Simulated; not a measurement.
Structures of equal composition on the (111) surface of germanium (Ge plane on top): (√3x√3)R30° Ga adatom at H3; (√3x√3)R30° Ga adatom at T4. The slabs share one bottom face, and each structure is named by its start. These are constructed structures in small cells; real faces may alloy, dewet or reconstruct in larger ones, and not all known structures of the face are among them. Slabs of about 13 Å, Fermi-Dirac smearing of 0.025 eV. Bottom of the slabs: H caps. Relaxed from the named starts with such symmetry as they have, on meshes of like density; energies extrapolated to zero smearing; spin only where a row says so; no spin-orbit coupling, no U. Brackets mark spin-polarised runs, whose order is one that fits the cell. Where a second, spin-polarised start was run, the lower counts.

The numbers are results of r2SCAN, at the PBE geometry (plane waves to 500 eV, PAW), not measurements.

Q: Rank these by energy per 1x1 cell (lowest first), as r2SCAN, at the PBE geometry gives it.

A: (√3x√3)R30° Ga adatom at T4 (0.000 eV, a gap of only 0.014 eV on the mesh, less than the smearing width), (√3x√3)R30° Ga adatom at H3 (0.073 eV, no gap on the mesh)
